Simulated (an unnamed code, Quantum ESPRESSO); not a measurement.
A Quantum ESPRESSO input for a self-consistent single point of HfZn2 (P1, 6 atoms in the cell) (DFT, LDA (PZ), plane waves, PSlibrary PAW (LDA) pseudopotentials):

```fortran
&CONTROL
    calculation = 'scf',
    outdir = './out',
    pseudo_dir = './',
    tprnfor = .true.,
    tstress = .true.,
/
&SYSTEM
    ibrav = 0,
    nat = 6,
    ntyp = 2,
    ecutwfc = 55,
    ecutrho = 330,
    occupations = 'smearing',
    smearing = 'fermi-dirac',
    degauss = 0.0073499,
    nspin = 2,
    starting_magnetization(1) = 0.083,
/
&ELECTRONS
    conv_thr = 1.0e-11,
    mixing_beta = 0.4,
/
ATOMIC_SPECIES
Hf   178.4900  Hf.pz-spn-kjpaw_psl.1.0.0.UPF
Zn    65.3800  Zn.pz-dn-kjpaw_psl.1.0.0.UPF
CELL_PARAMETERS {angstrom}
   0.00000000     3.55563700     3.55563700
   3.55563700     0.00000000     3.55563700
   3.55563700     3.55563700     0.00000000
ATOMIC_POSITIONS {alat}
Hf    1.07672422    1.05527555    1.05740112
Hf    0.70676242    0.71813906    0.70516577
Zn    0.53526286    0.53936691    0.17954997
Zn    0.52705972    0.17632415    0.52199825
Zn    0.16982230    0.18213232    0.19299985
Zn    0.16634828    0.51074252    0.52486627
K_POINTS {automatic}
5 5 5  0 0 0
```

Question: Write the same calculation as an input for the unnamed code.

Answer: One input that does it (others would too):

Unnamed-code input:
```yaml
crystal:
  lattice:
    - [0.000000, 3.555637, 3.555637]
    - [3.555637, 0.000000, 3.555637]
    - [3.555637, 3.555637, 0.000000]
  atoms:
    - { symbol: Hf, position: [0.732529, 0.762862, 0.759856], spin: 1.0 }
    - { symbol: Hf, position: [0.506672, 0.490583, 0.508930], spin: 1.0 }
    - { symbol: Zn, position: [0.129863, 0.124059, 0.632917] }
    - { symbol: Zn, position: [0.121101, 0.617116, 0.128259] }
    - { symbol: Zn, position: [0.145176, 0.127767, 0.112398] }
    - { symbol: Zn, position: [0.614660, 0.127613, 0.107639] }
kpoints:
  mp_grid:
    grid: [5, 5, 5]
hamiltonian:
  xc: lda
  pseudopotentials:
    paw: { folder: ./paw }
    kind: paw
magnetization:
  spin_polarized: true
scf:
  occupations:
    method: fermi_dirac
    width: 0.1
output:
  forces: true
  eigenvalues: true
  stress: true
```

Basis settings and potentials, where a program has them, do not carry over. This input uses DFT, LDA (PW92), plane waves, PAW files made with PBE. LDA parametrisations can differ slightly between programs.

The starting cell comes from a database of computed structures (which also holds hypothetical and non-ambient phases and stackings), without a prior relaxation at this level. Its lattice was rescaled by a random factor within 2.5 % of one. For this run, on top of that: atoms moved at random.
